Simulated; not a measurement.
Defect: interstitial H in CaCl2 (Pnnm), charge state +1. Method: PBE, PAW (plane waves to 420 eV).

Input file:

Input:
```yaml
crystal:
  lattice:
    - [12.86348092, 0.0, 0.0]
    - [0.0, 12.9644879, 0.0]
    - [0.0, 0.0, 12.58356924]
  atoms:
    - { symbol: Ca, position: [0.2355624, 0.2666865, 0.165698] }
    - { symbol: Ca, position: [0.2510069, 0.248642, 0.4993603] }
    - { symbol: Ca, position: [0.2513108, 0.2488378, 0.8334832] }
    - { symbol: Ca, position: [0.2442477, 0.7456498, 0.1636578] }
    - { symbol: Ca, position: [0.2509787, 0.7515395, 0.4993986] }
    - { symbol: Ca, position: [0.2500325, 0.7508241, 0.8315016] }
    - { symbol: Ca, position: [0.7519023, 0.2534412, 0.1656572] }
    - { symbol: Ca, position: [0.7523938, 0.2513657, 0.4995692] }
    - { symbol: Ca, position: [0.7463429, 0.2476298, 0.8336247] }
    - { symbol: Ca, position: [0.7484772, 0.7491041, 0.1654723] }
    - { symbol: Ca, position: [0.7530283, 0.7442587, 0.5021921] }
    - { symbol: Ca, position: [0.7534151, 0.7474665, 0.8311299] }
    - { symbol: Ca, position: [-0.0027633, 0.0017319, -0.0019527] }
    - { symbol: Ca, position: [-0.0020316, -0.0006926, 0.3321597] }
    - { symbol: Ca, position: [0.0012793, -0.0018587, 0.6655688] }
    - { symbol: Ca, position: [-0.006386, 0.5039668, -0.0045169] }
    - { symbol: Ca, position: [-0.0044377, 0.5050519, 0.3347871] }
    - { symbol: Ca, position: [0.0063826, 0.493157, 0.6659165] }
    - { symbol: Ca, position: [0.5129567, -0.0133912, -0.0121863] }
    - { symbol: Ca, position: [0.5213208, -0.0168801, 0.3467759] }
    - { symbol: Ca, position: [0.4931072, 0.0080302, 0.6672729] }
    - { symbol: Ca, position: [0.4981614, 0.5020301, -0.0014306] }
    - { symbol: Ca, position: [0.4998298, 0.5003221, 0.3321937] }
    - { symbol: Ca, position: [0.5006583, 0.4975521, 0.6652709] }
    - { symbol: Cl, position: [0.3740177, 0.0853133, 0.1756208] }
    - { symbol: Cl, position: [0.4020229, 0.0952432, 0.4884766] }
    - { symbol: Cl, position: [0.3992804, 0.0941406, 0.8430631] }
    - { symbol: Cl, position: [0.3942786, 0.5957271, 0.1666281] }
    - { symbol: Cl, position: [0.3992364, 0.5985024, 0.499025] }
    - { symbol: Cl, position: [0.3951852, 0.5939977, 0.8304333] }
    - { symbol: Cl, position: [0.8988746, 0.09851, 0.1664945] }
    - { symbol: Cl, position: [0.8994449, 0.0968424, 0.4993599] }
    - { symbol: Cl, position: [0.8949516, 0.0941654, 0.8302152] }
    - { symbol: Cl, position: [0.8934361, 0.59661, 0.165352] }
    - { symbol: Cl, position: [0.8979942, 0.5905768, 0.5055555] }
    - { symbol: Cl, position: [0.8987038, 0.5934477, 0.8255474] }
    - { symbol: Cl, position: [0.095914, 0.4152824, 0.1652318] }
    - { symbol: Cl, position: [0.1032557, 0.4007378, 0.4927237] }
    - { symbol: Cl, position: [0.105436, 0.4029219, 0.8376879] }
    - { symbol: Cl, position: [0.1043515, 0.9064271, 0.1643967] }
    - { symbol: Cl, position: [0.1019458, 0.9034744, 0.4973341] }
    - { symbol: Cl, position: [0.1028473, 0.9055764, 0.8343131] }
    - { symbol: Cl, position: [0.6036168, 0.4070119, 0.1648033] }
    - { symbol: Cl, position: [0.6024574, 0.4035078, 0.4971254] }
    - { symbol: Cl, position: [0.6007184, 0.403136, 0.8345873] }
    - { symbol: Cl, position: [0.5981917, 0.9048792, 0.1665454] }
    - { symbol: Cl, position: [0.6053241, 0.8982496, 0.5167002] }
    - { symbol: Cl, position: [0.6064612, 0.9030635, 0.8203628] }
    - { symbol: Cl, position: [0.1507029, 0.1536832, 0.0033823] }
    - { symbol: Cl, position: [0.1573314, 0.1483079, 0.3243906] }
    - { symbol: Cl, position: [0.1524355, 0.1516199, 0.6666092] }
    - { symbol: Cl, position: [0.1450552, 0.655368, -0.0043356] }
    - { symbol: Cl, position: [0.147545, 0.6563681, 0.3349345] }
    - { symbol: Cl, position: [0.1492462, 0.653799, 0.663886] }
    - { symbol: Cl, position: [0.6427388, 0.1518304, 0.0043974] }
    - { symbol: Cl, position: [0.647579, 0.1526032, 0.3310419] }
    - { symbol: Cl, position: [0.6443806, 0.1566593, 0.663931] }
    - { symbol: Cl, position: [0.6433489, 0.6593375, -0.0021142] }
    - { symbol: Cl, position: [0.6442083, 0.6585157, 0.3330114] }
    - { symbol: Cl, position: [0.6499672, 0.6491858, 0.6680265] }
    - { symbol: Cl, position: [0.3562945, 0.3387182, 0.004255] }
    - { symbol: Cl, position: [0.352379, 0.3433232, 0.3294688] }
    - { symbol: Cl, position: [0.354394, 0.3407063, 0.6659106] }
    - { symbol: Cl, position: [0.35319, 0.8479532, 0.0022514] }
    - { symbol: Cl, position: [0.3495103, 0.8554952, 0.3250114] }
    - { symbol: Cl, position: [0.3498947, 0.8508469, 0.6650734] }
    - { symbol: Cl, position: [0.8520299, 0.3440239, -0.0029101] }
    - { symbol: Cl, position: [0.8533435, 0.3462963, 0.3326211] }
    - { symbol: Cl, position: [0.8530379, 0.3433491, 0.6687879] }
    - { symbol: Cl, position: [0.8487271, 0.8474472, -0.0002291] }
    - { symbol: Cl, position: [0.848048, 0.8465676, 0.3336325] }
    - { symbol: Cl, position: [0.8573725, 0.8408932, 0.6652677] }
    - { symbol: H, position: [0.3245423, 0.0174863, 0.2338855] }
  symmetry: { detect: false }
basis:
  ecutwfc: 420
  ecutrho_ratio: 4
  xc_grid: 2
kpoints:
  mp_grid: { grid: [1, 1, 1] }
hamiltonian:
  xc: pbe
  dispersion: none
  pseudopotentials: { kind: paw }
total_charge: 1
scf:
  occupations: { method: fermi_dirac, width: 0.01 }
  n_extra_bands: 22
  lower_state_search: "off"
relax:
  f_tol: 0.025
  max_steps: 70
  adjacent_minimum: "off"
  escape_saddle: false
output:
  forces: true
```

Output (shortened: later set-up and iteration lines, positions, band rows cut):

```
Relaxation: its limit of steps is 70 (relax.max_steps)
WARN dft: RAYON_NUM_THREADS=4 ignored (pool sized by the plan → 4); use --threads N
Pseudopotentials: kind: paw
Pseudopotential: Ca, paw, valence charge 10
Pseudopotential: Cl, paw, valence charge 7
Pseudopotential: H, paw, valence charge 1
Functional definition: PBE
Crystal: 73 atoms, lattice volume = 2098.542 Å³
Basis set: ecut = 420 eV, 41023 PW (Γ), exchange–correlation on 180×180×180 points (8 copies of the dense FFT grid, shifted against one another)
Bands: 310, of which v1, the nominal top of the filled ones, is band 288 counted from 1 (287 counted from 0)
Symmetry: 1 space group operations
k-points: 1
Initial density: superposition of atomic densities (neutral atoms scaled as one to the charged cell's electrons …
Initial wavefunctions: pseudopotential atomic-orbital guess
Eigensolver: davidson (1 slots, one band per worker (no LLC map))
Functional: x = pbe(κ = 0.804, μ = 0.2195149727645171), c = pbe(β = 0.06672455060314922)
SCF iter   1: F=—  HF=-95612.584681 eV  |F-HF|=—  |Δ(HF+E_count)|=         —  Δρ=1.91e-3  dr2=1.06e-1  ethr=1.77e-3  ⟨swp⟩=12.0  Hψ=1820  notcnv=0
all-band conjugate gradients solve this SCF's bands
preconditioner: auto → Resta (q_TF=auto, 2.199 Å⁻¹)
SCF iter   2: F=—  HF=-95612.567971 eV  |F-HF|=—  |Δ(HF+E_count)|=   1.67e-2  Δρ=7.92e-4  dr2=2.88e-2  ethr=1.83e-5  ⟨swp⟩=4.0  Hψ=973  notcnv=0  defer=15
SCF iter   3: F=—  HF=-95612.557355 eV  |F-HF|=—  |Δ(HF+E_count)|=   1.06e-2  Δρ=2.67e-4  dr2=2.59e-3  ethr=5.00e-6  ⟨swp⟩=4.0  Hψ=604  notcnv=0  defer=15
SCF iter   4: F=—  HF=-95612.557296 eV  |F-HF|=—  |Δ(HF+E_count)|=   5.88e-5  Δρ=8.05e-5  dr2=3.01e-4  ethr=4.50e-7  ⟨swp⟩=2.0  Hψ=506  notcnv=0  defer=15
SCF iter   5: F=—  HF=-95612.557329 eV  |F-HF|=—  |Δ(HF+E_count)|=   3.30e-5  Δρ=2.73e-5  dr2=3.03e-5  ethr=5.22e-8  ⟨swp⟩=2.0  Hψ=558  notcnv=0  defer=15
SCF iter   6: F=-95612.557355 eV  HF=-95612.557354 eV  |F-HF|=1.35e-6  |Δ(HF+E_count)|=   2.48e-5  Δρ=6.23e-6  dr2=1.01e-6  ethr=2.71e-9  ⟨swp⟩=4.0  Hψ=1012  notcnv=0
SCF 1 converged in 6 iterations: F = -95612.557355 eV  dr2 = 1.01e-6
relax step   1: F+E_penalty+E_count = -95612.55735520 eV  Δ(F+E_penalty+E_count) = +0.000e0 eV  max|allowed force component| = 4.139e-1 eV/Å  Δτ_max = 0.0000 Å  (6 SCF iters, dr2 threshold 1.56e-5 eV, accepted)
density extrapolation: transplant  |δρ|_rms = 2.816e-2 e/Å³  SAD shift = 2.676e-2 e/Å³
SCF 2 converged in 5 iterations: F = -95612.625062 eV  dr2 = 7.17e-6
relax step   2: F+E_penalty+E_count = -95612.62506162 eV  Δ(F+E_penalty+E_count) = -6.771e-2 eV  max|allowed force component| = 7.257e-1 eV/Å  Δτ_max = 0.1948 Å  (5 SCF iters, dr2 threshold 1.07e-5 eV, accepted)
density extrapolation: transplant  |δρ|_rms = 2.814e-2 e/Å³  SAD shift = 1.405e-2 e/Å³
SCF 3 converged in 5 iterations: F = -95612.664836 eV  dr2 = 1.63e-6
relax step   3: F+E_penalty+E_count = -95612.66483589 eV  Δ(F+E_penalty+E_count) = -3.977e-2 eV  max|allowed force component| = 3.008e-1 eV/Å  Δτ_max = 0.1086 Å  (5 SCF iters, dr2 threshold 3.29e-5 eV, accepted)
density extrapolation: transplant  |δρ|_rms = 2.815e-2 e/Å³  SAD shift = 3.772e-2 e/Å³
SCF 4 converged in 5 iterations: F = -95612.671094 eV  dr2 = 4.24e-6
relax step   4: F+E_penalty+E_count = -95612.67109419 eV  Δ(F+E_penalty+E_count) = -6.258e-3 eV  max|allowed force component| = 8.989e-2 eV/Å  Δτ_max = 0.2000 Å  (5 SCF iters, dr2 threshold 1.56e-5 eV, accepted)
density extrapolation: transplant  |δρ|_rms = 2.817e-2 e/Å³  SAD shift = 2.122e-2 e/Å³
SCF 5 converged in 6 iterations: F = -95612.687627 eV  dr2 = 1.27e-7
relax step   5: F+E_penalty+E_count = -95612.68762699 eV  Δ(F+E_penalty+E_count) = -1.653e-2 eV  max|allowed force component| = 7.788e-2 eV/Å  Δτ_max = 0.1263 Å  (6 SCF iters, dr2 threshold 7.22e-7 eV, accepted)
density extrapolation: transplant  |δρ|_rms = 2.818e-2 e/Å³  SAD shift = 1.835e-2 e/Å³
SCF 6 converged in 7 iterations: F = -95612.704419 eV  dr2 = 9.71e-9
relax step   6: F+E_penalty+E_count = -95612.70441900 eV  Δ(F+E_penalty+E_count) = -1.679e-2 eV  max|allowed force component| = 1.380e-1 eV/Å  Δτ_max = 0.1581 Å  (7 SCF iters, accepted)
density extrapolation: transplant  |δρ|_rms = 2.818e-2 e/Å³  SAD shift = 1.914e-2 e/Å³
SCF 7 converged in 5 iterations: F = -95612.732804 eV  dr2 = 2.38e-6
relax step   7: F+E_penalty+E_count = -95612.73280411 eV  Δ(F+E_penalty+E_count) = -2.839e-2 eV  max|allowed force component| = 3.131e-1 eV/Å  Δτ_max = 0.1963 Å  (5 SCF iters, dr2 threshold 1.43e-5 eV, accepted)
density extrapolation: transplant  |δρ|_rms = 2.815e-2 e/Å³  SAD shift = 2.356e-2 e/Å³
SCF 8 converged in 5 iterations: F = -95612.784612 eV  dr2 = 3.71e-6
relax step   8: F+E_penalty+E_count = -95612.78461236 eV  Δ(F+E_penalty+E_count) = -5.181e-2 eV  max|allowed force component| = 1.439e-1 eV/Å  Δτ_max = 0.1967 Å  (5 SCF iters, dr2 threshold 9.80e-5 eV, accepted)
density extrapolation: transplant  |δρ|_rms = 2.809e-2 e/Å³  SAD shift = 2.966e-2 e/Å³
SCF 9 converged in 6 iterations: F = -95612.815271 eV  dr2 = 4.81e-7
relax step   9: F+E_penalty+E_count = -95612.81527150 eV  Δ(F+E_penalty+E_count) = -3.066e-2 eV  max|allowed force component| = 2.692e-1 eV/Å  Δτ_max = 0.1951 Å  (6 SCF iters, dr2 threshold 4.38e-6 eV, accepted)
density extrapolation: transplant  |δρ|_rms = 2.801e-2 e/Å³  SAD shift = 2.262e-2 e/Å³
SCF 10 converged in 5 iterations: F = -95612.817652 eV  dr2 = 2.22e-6
relax step  10: F+E_penalty+E_count = -95612.81765245 eV  Δ(F+E_penalty+E_count) = -2.381e-3 eV  max|allowed force component| = 9.032e-2 eV/Å  Δτ_max = 0.0429 Å  (5 SCF iters, dr2 threshold 1.53e-5 eV, accepted)
density extrapolation: transplant  |δρ|_rms = 2.799e-2 e/Å³  SAD shift = 1.596e-2 e/Å³
SCF 11 converged in 6 iterations: F = -95612.831601 eV  dr2 = 1.03e-7
relax step  11: F+E_penalty+E_count = -95612.83160089 eV  Δ(F+E_penalty+E_count) = -1.395e-2 eV  max|allowed force component| = 6.184e-2 eV/Å  Δτ_max = 0.0689 Å  (6 SCF iters, dr2 threshold 9.18e-7 eV, accepted)
density extrapolation: transplant  |δρ|_rms = 2.796e-2 e/Å³  SAD shift = 9.200e-3 e/Å³
SCF 12 converged in 6 iterations: F = -95612.833550 eV  dr2 = 3.14e-8
relax step  12: F+E_penalty+E_count = -95612.83354957 eV  Δ(F+E_penalty+E_count) = -1.949e-3 eV  max|allowed force component| = 1.528e-2 eV/Å  Δτ_max = 0.0308 Å  (6 SCF iters, accepted)
SCF converged after 6 iterations
Free energy (F): -95612.833550 eV
Harris-Foulkes:  -95612.833550 eV  (|F-HF|=3.47e-8)
Internal energy: -95612.833550 eV  (E = F + TS)
E sigma→0 (E₀):  -95612.833550 eV
Fermi energy:    4.080914 eV
--- Per-component energies (eV) ---
  E_band       = -5393.222426
  E_kinetic    = 14410.530116
  E_local      = -34281.378204  (includes V_loc(G=0)·N_el)
  E_nonlocal   = 2884.195585
  E_hartree    = 11493.240218
  E_xc         = -8458.603022
  E_vxc        = -9993.339723  (∫ρ·V_xc dr)
  E_paw        = -52247.945125  (= ΣΔE_a)
  E_vpaw       = -1399.714916  (= ΣTr[D̂ρ^β])
  E_aug_tail   = 0.003246  (compensation charges beyond the density's cutoff)
  E_ewald      = -29412.876364
  E_smearing   = -0.000000  (= −TS)
  E_closure    = 0.000000  (closes the sum)
  E_deformation_potential = 10.003146  (in the stress; not in F)
  Σ components = -95612.833550   (vs F -95612.833550, Δ=0.00e0)
  [band-id]    e_kinetic+e_local+e_nonlocal+2·e_hartree+e_vxc+e_vpaw+e_augmentation_tail = -5393.223459   (vs E_band -5393.222426, Δ=-1.03e-3)
--- Forces (eV/Å), atoms counted from 1 ---
  atom   1  Ca    -0.00423609    -0.00045088    -0.00192919
  atom   2  Ca     0.00255639     0.00543574     0.00312994
  atom   3  Ca     0.00186593     0.00624142    -0.00096172
  atom   4  Ca    -0.00021240    -0.00838457    -0.00159179
  atom   5  Ca    -0.00170665    -0.00738661     0.00235331
  atom   6  Ca    -0.00073170    -0.00724888    -0.00084659
  atom   7  Ca    -0.00067376     0.00787212    -0.00167128
  atom   8  Ca     0.00013356     0.00508129    -0.00114620
  atom   9  Ca    -0.00069918     0.00545514     0.00311910
  atom  10  Ca     0.00092430    -0.00892288    -0.00092147
  atom  11  Ca    -0.00194230    -0.00352162    -0.00071443
  atom  12  Ca    -0.00096216    -0.00396066     0.00218543
  atom  13  Ca    -0.00111672    -0.00273651     0.00105789
  atom  14  Ca    -0.00201013    -0.00126629    -0.00162092
  atom  15  Ca     0.00116965    -0.00393453     0.00145261
  atom  16  Ca     0.00131306     0.00274273     0.00188088
  atom  17  Ca     0.00142478     0.00292312    -0.00333248
  atom  18  Ca     0.00040568     0.00413566     0.00135360
  atom  19  Ca     0.00131234    -0.00428725    -0.00441227
  atom  20  Ca     0.00250785    -0.00600855     0.00358784
  atom  21  Ca     0.00026995    -0.00244249     0.00187655
  atom  22  Ca     0.00046306     0.00344973     0.00089343
  atom  23  Ca     0.00012395     0.00304024    -0.00316603
  atom  24  Ca    -0.00072138     0.00181290     0.00219535
  atom  25  Cl    -0.00628897     0.00609750     0.00016900
  atom  26  Cl    -0.00030137    -0.00030188    -0.00043702
  atom  27  Cl    -0.00013442    -0.00063237    -0.00090178
  atom  28  Cl    -0.00035385     0.00232291     0.00101025
  atom  29  Cl    -0.00016791    -0.00018546     0.00057006
  atom  30  Cl    -0.00001747     0.00001471    -0.00166256
  atom  31  Cl     0.00157939     0.00031413     0.00045433
  atom  32  Cl     0.00002319     0.00055402     0.00178015
  atom  33  Cl     0.00034026     0.00045616    -0.00297074
  atom  34  Cl    -0.00128125     0.00150006     0.00103834
  atom  35  Cl    -0.00009397     0.00019236    -0.00037477
  atom  36  Cl    -0.00009254     0.00027778    -0.00054741
  atom  37  Cl     0.00150348    -0.00361225     0.00066363
  atom  38  Cl     0.00113701    -0.00291497     0.00044865
  atom  39  Cl     0.00053320    -0.00250410    -0.00120800
  atom  40  Cl     0.01527662    -0.00032474     0.00065046
  atom  41  Cl    -0.00171715     0.00292564     0.00036160
  atom  42  Cl    -0.00199366     0.00300817    -0.00138651
  atom  43  Cl     0.00142247    -0.00242674     0.00119892
  atom  44  Cl     0.00127616    -0.00243578    -0.00058386
  atom  45  Cl     0.00138647    -0.00247844    -0.00082858
  atom  46  Cl    -0.00139841     0.00243188     0.00103486
  atom  47  Cl    -0.00068238     0.00197856    -0.00109671
  atom  48  Cl    -0.00078804     0.00185654    -0.00000376
  atom  49  Cl     0.00025251    -0.00117084     0.00213667
  atom  50  Cl     0.00058290    -0.00131851    -0.00175109
  atom  51  Cl    -0.00200334    -0.00214913    -0.00136573
  atom  52  Cl     0.00177044     0.00314310     0.00136315
  atom  53  Cl     0.00192095     0.00340757    -0.00052782
  atom  54  Cl     0.00052128     0.00046441    -0.00047504
  atom  55  Cl     0.00058935    -0.00091857    -0.00004160
  atom  56  Cl    -0.00008171    -0.00146683     0.00097637
  atom  57  Cl     0.00030553    -0.00001765    -0.00093913
  atom  58  Cl     0.00107614     0.00162024     0.00014152
  atom  59  Cl     0.00092581     0.00111105     0.00074618
  atom  60  Cl     0.00142477     0.00099387    -0.00090082
  atom  61  Cl    -0.00277055    -0.00438381     0.00302770
  atom  62  Cl    -0.00274138    -0.00451529    -0.00200425
  atom  63  Cl    -0.00135458    -0.00243005    -0.00105566
  atom  64  Cl    -0.00004879     0.00309349     0.00236383
  atom  65  Cl     0.00009928     0.00337411    -0.00183935
  atom  66  Cl     0.00170954     0.00253434    -0.00099570
  atom  67  Cl    -0.00125602    -0.00329738    -0.00086329
  atom  68  Cl    -0.00149183    -0.00352354     0.00186616
  atom  69  Cl    -0.00197529    -0.00340269    -0.00103533
  atom  70  Cl     0.00112794     0.00368780    -0.00013465
  atom  71  Cl     0.00129168     0.00396629     0.00097436
  atom  72  Cl     0.00255745     0.00296733    -0.00105191
  atom  73  H     -0.01110895     0.00454675     0.00123106
  max |Σ_I F_I| component: 6.81e-5 eV/Å
--- Band table ---
  band table: none
--- Relaxed structure (12 steps of the walk, 12 accepted, 0 SCFs on fresh bases) ---
  F+E_penalty+E_count = -95612.83354957 eV   max|allowed force component| = 1.528e-2 eV/Å
```
